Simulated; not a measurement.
The starting structures come from a database of crystals and need not be the phases stable at ambient conditions.

 Where the default PAW files enter, the runs use the earlier of the program's two default sets.

Data:

```
Ge3N4
1.0
    5.87722     0.00000     0.00000
    0.00000     5.87722     0.00000
    2.93861    -2.93861     4.15583
Ge N
6 8
Direct
  0.37500   0.87500   0.25000
  0.87500   0.37500   0.75000
  0.37500   0.37500   0.25000
  0.37500   0.37500   0.75000
  0.00000   0.00000   0.00000
  0.75000   0.75000   0.50000
  0.61684   0.61684   0.23368
  0.13316   0.60052   0.73368
  0.14948   0.61684   0.23368
  0.13316   0.13316   0.73368
  0.61684   0.61684   0.76632
  0.60052   0.13316   0.26632
  0.61684   0.14948   0.76632
  0.13316   0.13316   0.26632
```

Space group of this cell: Fd-3m. The cell is taken as given; by PBEsol its mean pressure is -6.4 GPa.

Computed with PBEsol (plane waves, PAW).

The current runs along the normal of the first two printed vectors; no spin-orbit coupling. Scaled by the factor s: all lengths (ions clamped). Meshes 8×8×8 and 6×6 across the current in all rows.

| s | mean pressure (GPa) | slowest mid-gap decay constant κ (1/Å) |
|---|---|---|
| 0.98 | 8.1 | ? |
| 1.00 | -6.4 | 0.165 |
| 1.02 | -17.0 | 0.113 |

### Question
Take the slope of the slowest mid-gap decay constant κ against ln s from the two given rows, extrapolate to s = 0.98, and say what the run there gives.

### Answer
Slope = (0.113 − 0.165) / ln 1.02 = -2.63 1/Å. The line gives 0.165 + (-2.63) × ln 0.98 = 0.218 1/Å. The run gives 0.222 1/Å, 0.004 1/Å over the line, 7 % of the predicted step.
